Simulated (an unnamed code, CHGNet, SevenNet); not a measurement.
# Equilibrium volume per atom of GaSe (R3m, No. 160; start mp-11342; another space group than a measured phase of this formula) at several levels of theory

No measured value is used here.

| level (code) | value (Å³/atom) |
|---|---|
| CHGNet 0.3.0 (CHGNet) | 25.59 |
| SevenNet-l3i5 (SevenNet) | 27.47 |
| LDA (unnamed code) | ___ |
| PBE (unnamed code) | 28.64 |
| PBEsol (unnamed code) | 24.85 |
| PBE-D3(BJ) (unnamed code) | 24.46 |
| PBE-D4 (unnamed code) | ___ |

Q: Some entries are withheld; supply them.

A: 
- LDA (unnamed code), value (Å³/atom): 23.37
- PBE-D4 (unnamed code), value (Å³/atom): 24.07

CHGNet 0.3.0, SevenNet-l3i5, LDA, PBE, PBEsol, PBE-D3(BJ), PBE-D4: the relaxation could not lower the start's symmetry, so the cell can be a saddle point above a distorted one. The unnamed code's density-functional and Hartree–Fock values are scalar-relativistic unless marked +SOC, with PAW data made under PBE.

Machine-learned potentials (CHGNet 0.3.0, SevenNet-l3i5) are trained on DFT data, which may include these solids.

A start named mp-… is a Materials Project structure, which can be a computed phase never made.
